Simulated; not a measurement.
A structure of Ni-slab on GaN(0001), H below, bare-slab (a run towards one local minimum of the spacing) (the planes next to the gap being Ga below and Ni above; layers strained to one cell; started ferromagnetic) off equilibrium:

```yaml
crystal:
  lattice:
    - [6.40087, 0.00000, 0.00000]
    - [-3.20044, 5.54332, 0.00000]
    - [0.00000, 0.00000, 33.25900]
  atoms:
    - { symbol: N, position: [0.16667, 0.33333, 0.30217] }
    - { symbol: N, position: [0.16667, 0.83333, 0.30217] }
    - { symbol: N, position: [0.66667, 0.33333, 0.30217] }
    - { symbol: N, position: [0.66667, 0.83333, 0.30217] }
    - { symbol: Ga, position: [0.33333, 0.16667, 0.32233] }
    - { symbol: Ga, position: [0.33333, 0.66667, 0.32233] }
    - { symbol: Ga, position: [0.83333, 0.16667, 0.32233] }
    - { symbol: Ga, position: [0.83333, 0.66667, 0.32233] }
    - { symbol: N, position: [0.33333, 0.16667, 0.38127] }
    - { symbol: N, position: [0.33333, 0.66667, 0.38127] }
    - { symbol: N, position: [0.83333, 0.16667, 0.38127] }
    - { symbol: N, position: [0.83333, 0.66667, 0.38127] }
    - { symbol: Ga, position: [0.16667, 0.33333, 0.40142] }
    - { symbol: Ga, position: [0.16667, 0.83333, 0.40142] }
    - { symbol: Ga, position: [0.66667, 0.33333, 0.40142] }
    - { symbol: Ga, position: [0.66667, 0.83333, 0.40142] }
    - { symbol: N, position: [0.16667, 0.33333, 0.46035] }
    - { symbol: N, position: [0.16667, 0.83333, 0.46035] }
    - { symbol: N, position: [0.66667, 0.33333, 0.46035] }
    - { symbol: N, position: [0.66667, 0.83333, 0.46035] }
    - { symbol: Ga, position: [0.33333, 0.16667, 0.48051] }
    - { symbol: Ga, position: [0.33333, 0.66667, 0.48051] }
    - { symbol: Ga, position: [0.83333, 0.16667, 0.48051] }
    - { symbol: Ga, position: [0.83333, 0.66667, 0.48051] }
    - { symbol: H, position: [0.16667, 0.33333, 0.27060] }
    - { symbol: H, position: [0.16667, 0.83333, 0.27060] }
    - { symbol: H, position: [0.66667, 0.33333, 0.27060] }
    - { symbol: H, position: [0.66667, 0.83333, 0.27060] }
    - { symbol: Ni, position: [0.19048, 0.23810, 0.54816], spin: 0.7 }
    - { symbol: Ni, position: [0.33333, 0.66667, 0.54816], spin: 0.7 }
    - { symbol: Ni, position: [0.47619, 0.09524, 0.54816], spin: 0.7 }
    - { symbol: Ni, position: [0.61905, 0.52381, 0.54816], spin: 0.7 }
    - { symbol: Ni, position: [0.76190, 0.95238, 0.54816], spin: 0.7 }
    - { symbol: Ni, position: [0.90476, 0.38095, 0.54816], spin: 0.7 }
    - { symbol: Ni, position: [0.04762, 0.80952, 0.54816], spin: 0.7 }
    - { symbol: Ni, position: [0.38095, 0.47619, 0.60857], spin: 0.7 }
    - { symbol: Ni, position: [0.52381, 0.90476, 0.60857], spin: 0.7 }
    - { symbol: Ni, position: [0.66667, 0.33333, 0.60857], spin: 0.7 }
    - { symbol: Ni, position: [0.80952, 0.76190, 0.60857], spin: 0.7 }
    - { symbol: Ni, position: [0.95238, 0.19048, 0.60857], spin: 0.7 }
    - { symbol: Ni, position: [0.09524, 0.61905, 0.60857], spin: 0.7 }
    - { symbol: Ni, position: [0.23810, 0.04762, 0.60857], spin: 0.7 }
    - { symbol: Ni, position: [0.42857, 0.28572, 0.66898], spin: 0.7 }
    - { symbol: Ni, position: [0.57143, 0.71428, 0.66898], spin: 0.7 }
    - { symbol: Ni, position: [0.71429, 0.14286, 0.66898], spin: 0.7 }
    - { symbol: Ni, position: [0.85714, 0.57143, 0.66898], spin: 0.7 }
    - { symbol: Ni, position: [0.00000, 0.00000, 0.66898], spin: 0.7 }
    - { symbol: Ni, position: [0.14286, 0.42857, 0.66898], spin: 0.7 }
    - { symbol: Ni, position: [0.28571, 0.85714, 0.66898], spin: 0.7 }
    - { symbol: Ni, position: [0.19048, 0.23810, 0.72939], spin: 0.7 }
    - { symbol: Ni, position: [0.33333, 0.66667, 0.72939], spin: 0.7 }
    - { symbol: Ni, position: [0.47619, 0.09524, 0.72939], spin: 0.7 }
    - { symbol: Ni, position: [0.61905, 0.52381, 0.72939], spin: 0.7 }
    - { symbol: Ni, position: [0.76190, 0.95238, 0.72939], spin: 0.7 }
    - { symbol: Ni, position: [0.90476, 0.38095, 0.72939], spin: 0.7 }
    - { symbol: Ni, position: [0.04762, 0.80952, 0.72939], spin: 0.7 }
```

Computed with PBE+D3(BJ) (plane waves to 420 eV, PAW). Scalar-relativistic, without spin–orbit coupling. Its k-point mesh 6×6×1, Fermi–Dirac width 0.05 eV. A dipole correction is on.

Question: What forces act on the atoms (eV/Å, in the order given)?

Answer: 
```
atom      Fx      Fy      Fz
----  ------  ------  ------
N1     0.000   0.000  -0.700
N2     0.000   0.000  -0.700
N3     0.000   0.000  -0.701
N4     0.000   0.000  -0.700
Ga5    0.001   0.000   0.504
Ga6    0.000   0.000   0.499
Ga7    0.000   0.001   0.504
Ga8   -0.001  -0.001   0.504
N9     0.004   0.000  -1.056
N10    0.000   0.000  -1.036
N11   -0.002   0.004  -1.056
N12   -0.002  -0.003  -1.056
Ga13   0.010  -0.021   0.851
Ga14  -0.023   0.002   0.851
Ga15   0.000   0.000   0.827
Ga16   0.014   0.019   0.851
N17    0.012  -0.054  -1.295
N18   -0.052   0.017  -1.295
N19    0.000   0.000  -1.293
N20    0.041   0.037  -1.295
Ga21   0.030  -0.010   1.130
Ga22   0.000   0.000   0.223
Ga23  -0.006   0.031   1.130
Ga24  -0.024  -0.021   1.130
H25    0.000   0.000   0.770
H26    0.000   0.000   0.770
H27    0.000   0.000   0.770
H28    0.000   0.000   0.770
Ni29   0.006   0.052  -0.348
Ni30   0.000   0.000   0.844
Ni31   0.017  -0.106  -0.332
Ni32  -0.100   0.038  -0.332
Ni33  -0.048  -0.021  -0.348
Ni34   0.083   0.067  -0.332
Ni35   0.042  -0.031  -0.348
Ni36   0.038  -0.018   0.068
Ni37  -0.003   0.042   0.068
Ni38   0.000   0.000   0.086
Ni39  -0.005  -0.016   0.004
Ni40  -0.011   0.013   0.004
Ni41  -0.034  -0.024   0.068
Ni42   0.016   0.003   0.004
Ni43   0.020   0.011   0.071
Ni44   0.012  -0.001   0.013
Ni45  -0.019   0.012   0.071
Ni46   0.000  -0.022   0.071
Ni47   0.000   0.000   0.042
Ni48  -0.007  -0.010   0.013
Ni49  -0.005   0.011   0.013
Ni50  -0.002  -0.002   0.097
Ni51   0.000   0.000   0.098
Ni52   0.006  -0.004   0.103
Ni53  -0.006  -0.003   0.103
Ni54   0.003  -0.001   0.097
Ni55   0.001   0.007   0.103
Ni56  -0.001   0.003   0.097
```
